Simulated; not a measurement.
The reference is BaTe in the rock salt structure (space group Fm-3m, No. 225; a = 6.941 Å). Axes: x, y, z lie along the cube axes.

Now apply this change: the cell is stretched by 2.09 % along y with no lateral relaxation; the atoms relax in the strained cell.

Levels (PAW): PBEsol (420 eV, no spin-orbit coupling); r2SCAN (500 eV, spin-orbit coupling left out); HSE06 (420 eV, no spin-orbit coupling).

One geometry, relaxed with PBEsol, under each level:

```tsv
level	band gap	lowest conduction level above the VBM at special points	electron mass	pressure
PBEsol	1.49 eV	X 1.49 eV; M 1.49 eV; S 2.62 eV; S₀ 2.62 eV	1.3 mₑ along x, 0.27 mₑ along y, 0.26 mₑ along z (at X)	-0.60 GPa
r2SCAN	1.92 eV	X 1.92 eV; M 1.93 eV; S 3.08 eV; S₀ 3.08 eV	1.3 mₑ along x, 0.28 mₑ along y, 0.27 mₑ along z (at X)	1.07 GPa
HSE06	___	___	–	–
```

Q: Give the withheld HSE06 results.

A: 
- HSE06, band gap: 2.26 eV
- HSE06, lowest conduction level above the VBM at special points: X 2.26 eV; M 2.27 eV; S 3.46 eV; Γ 3.72 eV

Single points use the geometry relaxed with PBEsol. Their cutoffs differ, which shifts pressures a little. The hybrid gap comes from the SCF mesh plus the semilocal run's edge points and a few special points and is an upper bound. With Te present, leaving out spin-orbit coupling can change the band edges. Effective masses come from finite differences of ±0.01 Å⁻¹. Stability against distortions was not tested. Labels are those of the standard path for the cell's own space group.
